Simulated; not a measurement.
Take ZnS in the wurtzite structure (space group P6_3mc, No. 186) as the base.

```xyz
4
Lattice="3.8061 0.0000 0.0000 -1.9031 3.2962 0.0000 0.0000 0.0000 6.2447" Properties=species:S:1:pos:R:3 pbc="T T T"
Zn     1.9031     1.0987     6.2432
Zn     0.0000     2.1975     3.1208
S      1.9031     1.0987     3.9058
S      0.0000     2.1975     0.7834
```

The other end (x = 1) is CdS in the wurtzite structure (space group P6_3mc, No. 186): 25.40 Å³/atom, gap 1.63 eV.

Level of theory: r2SCAN (PAW; 500 eV plane waves; no spin-orbit coupling).

For the base:

The band gap comes out as 2.78 eV.

Modification: a fraction x = 0.667 of the Zn sites is given to Cd, ordered in a cell of 12 atoms (starting symmetry Cmc2_1) and fully relaxed.

Starting cell:

```
CELL_PARAMETERS angstrom
     -4.04216     0.00000     0.00000
      0.00000     0.00000    -6.63205
      2.02108   -10.50185     0.00000
ATOMIC_POSITIONS crystal
  Cd 0.44444 0.00025 0.88889
  Zn 0.77778 0.00025 0.55556
  Cd 0.11111 0.00025 0.22222
  Zn 0.88889 0.50025 0.77778
  Cd 0.22222 0.50025 0.44444
  Cd 0.55556 0.50025 0.11111
  S  0.44444 0.37455 0.88889
  S  0.77778 0.37455 0.55556
  S  0.11111 0.37455 0.22222
  S  0.88889 0.87455 0.77778
  S  0.22222 0.87455 0.44444
  S  0.55556 0.87455 0.11111
```

### Question
What happens to the band gap and mixing energy?

### Answer
The band gap drops by 0.94 eV to 1.84 eV; the mixing energy amounts to +14 meV/atom.

Each cell is one ordered arrangement of few atoms, which overstates ordering effects compared with a random alloy. No phonon test of stability was made.
